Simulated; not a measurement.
A stack in vacuum: Pb-slab (1×1; a film of four close-packed Pb layers in fcc stacking) on PtS2 (1×1; a single layer), started at antiparallel, no shift (PtS2 octahedral (1T); facing atoms over hollows or bridges; layers strained to one cell); the local minimum reached from one starting spacing, and another start can end elsewhere.

All values below come from PBE+D3(BJ) (plane waves to 420 eV, PAW). No spin–orbit coupling; with elements this heavy it can move edges by tenths of an eV. Its k-point mesh 15×15×1, Fermi–Dirac width 0.05 eV. A dipole correction is on.

### Question
Predict its spacing, binding and band alignment.

### Answer
| Property | Value |
|---|---|
| gap between facing atomic planes | 2.90 Å |
| step of the vacuum level across the stack (top less bottom) | -1.02 eV |
| in-plane strain of Pb-slab against the same thin slab relaxed alone | +2.0 % |
| interaction energy of the frozen layers | -35.4 meV/Å² |
| interaction energy without the D3 term at this geometry | -1.5 meV/Å² |
| work functions of the lower and upper faces | 4.92 and 3.90 eV |
| electron and hole barriers of PtS2, by shifting the isolated sheet's edges rigidly with the potential inside it | 0.34 and 1.51 eV |
| work function of the free Pb-slab face | 3.82 eV |
| electron barrier by the Schottky–Mott rule, from the layers frozen as in the stack | -0.68 eV |
